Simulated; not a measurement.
**KNbO3, pressure series**

Start from KNbO₃ in the cubic perovskite structure (space group Pm-3m, No. 221; a = 4.027 Å).

Cell and atoms are relaxed at each pressure.

Calculations: PBE/PAW, no spin-orbit coupling, earlier PAW set.

Candidates:
(a) pressure 30 GPa
(b) pressure 100 GPa
(c) pressure −2 GPa
(d) pressure 75 GPa

Base values:

The band gap comes out as 1.53 eV.

Question: Order them by band gap, highest first.

Answer: (b) pressure 100 GPa (2.07 eV), (d) pressure 75 GPa (1.99 eV), (a) pressure 30 GPa (1.79 eV), (c) pressure −2 GPa (1.51 eV)

Load acts through the strain it causes; cell and atoms are relaxed under it. No phonon test of stability was made. No other phases were tried under pressure. Many cubic perovskites are stable only at high temperature; tilts and polar distortions were not tested. This is not the structure that KNbO3 has at room temperature and ambient pressure.
